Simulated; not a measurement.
composition Si15Sb, cell Si60Sb4, brought to this temperature after a much hotter stage, at a temperature that wasn't checked against the liquidus, so perhaps supercooled [in the run: nearly all atoms moved far from their starting places, as in a liquid; mean temperature 1521 K (target 1500 K); density 2.90 g/cm³; one k-point, which a denser mesh shifts by 0.2 GPa in pressure and 0.11 eV/Å in forces]. The solute's share, one atom in sixteen, is far above doping levels in devices. Bonds are counted up to Sb-Si 3.74 Å, Si-Si 3.22 Å. The Sb-Si pair distribution has no clear minimum at its cutoff, so the angles around Sb depend on that choice.

What distribution of Si-Sb-Si angles does PBE give?

mean 96°, standard deviation 35°.
```json
[
 {"angle (°)": "1.5", "p (1/°)": "0.0000"},
 {"angle (°)": "4.5", "p (1/°)": "0.0000"},
 {"angle (°)": "7.5", "p (1/°)": "0.0000"},
 {"angle (°)": "10.5", "p (1/°)": "0.0000"},
 {"angle (°)": "13.5", "p (1/°)": "0.0000"},
 {"angle (°)": "16.5", "p (1/°)": "0.0000"},
 {"angle (°)": "19.5", "p (1/°)": "0.0000"},
 {"angle (°)": "22.5", "p (1/°)": "0.0000"},
 {"angle (°)": "25.5", "p (1/°)": "0.0000"},
 {"angle (°)": "28.5", "p (1/°)": "0.0000"},
 {"angle (°)": "31.5", "p (1/°)": "0.0000"},
 {"angle (°)": "34.5", "p (1/°)": "0.0005"},
 {"angle (°)": "37.5", "p (1/°)": "0.0033"},
 {"angle (°)": "40.5", "p (1/°)": "0.0079"},
 {"angle (°)": "43.5", "p (1/°)": "0.0119"},
 {"angle (°)": "46.5", "p (1/°)": "0.0109"},
 {"angle (°)": "49.5", "p (1/°)": "0.0102"},
 {"angle (°)": "52.5", "p (1/°)": "0.0079"},
 {"angle (°)": "55.5", "p (1/°)": "0.0074"},
 {"angle (°)": "58.5", "p (1/°)": "0.0064"},
 {"angle (°)": "61.5", "p (1/°)": "0.0067"},
 {"angle (°)": "64.5", "p (1/°)": "0.0075"},
 {"angle (°)": "67.5", "p (1/°)": "0.0077"},
 {"angle (°)": "70.5", "p (1/°)": "0.0088"},
 {"angle (°)": "73.5", "p (1/°)": "0.0093"},
 {"angle (°)": "76.5", "p (1/°)": "0.0096"},
 {"angle (°)": "79.5", "p (1/°)": "0.0097"},
 {"angle (°)": "82.5", "p (1/°)": "0.0098"},
 {"angle (°)": "85.5", "p (1/°)": "0.0096"},
 {"angle (°)": "88.5", "p (1/°)": "0.0100"},
 {"angle (°)": "91.5", "p (1/°)": "0.0091"},
 {"angle (°)": "94.5", "p (1/°)": "0.0091"},
 {"angle (°)": "97.5", "p (1/°)": "0.0087"},
 {"angle (°)": "100.5", "p (1/°)": "0.0089"},
 {"angle (°)": "103.5", "p (1/°)": "0.0096"},
 {"angle (°)": "106.5", "p (1/°)": "0.0090"},
 {"angle (°)": "109.5", "p (1/°)": "0.0084"},
 {"angle (°)": "112.5", "p (1/°)": "0.0084"},
 {"angle (°)": "115.5", "p (1/°)": "0.0083"},
 {"angle (°)": "118.5", "p (1/°)": "0.0084"},
 {"angle (°)": "121.5", "p (1/°)": "0.0081"},
 {"angle (°)": "124.5", "p (1/°)": "0.0073"},
 {"angle (°)": "127.5", "p (1/°)": "0.0078"},
 {"angle (°)": "130.5", "p (1/°)": "0.0076"},
 {"angle (°)": "133.5", "p (1/°)": "0.0070"},
 {"angle (°)": "136.5", "p (1/°)": "0.0067"},
 {"angle (°)": "139.5", "p (1/°)": "0.0056"},
 {"angle (°)": "142.5", "p (1/°)": "0.0056"},
 {"angle (°)": "145.5", "p (1/°)": "0.0055"},
 {"angle (°)": "148.5", "p (1/°)": "0.0050"},
 {"angle (°)": "151.5", "p (1/°)": "0.0045"},
 {"angle (°)": "154.5", "p (1/°)": "0.0038"},
 {"angle (°)": "157.5", "p (1/°)": "0.0036"},
 {"angle (°)": "160.5", "p (1/°)": "0.0031"},
 {"angle (°)": "163.5", "p (1/°)": "0.0025"},
 {"angle (°)": "166.5", "p (1/°)": "0.0026"},
 {"angle (°)": "169.5", "p (1/°)": "0.0015"},
 {"angle (°)": "172.5", "p (1/°)": "0.0013"},
 {"angle (°)": "175.5", "p (1/°)": "0.0011"},
 {"angle (°)": "178.5", "p (1/°)": "0.0002"}
]
```
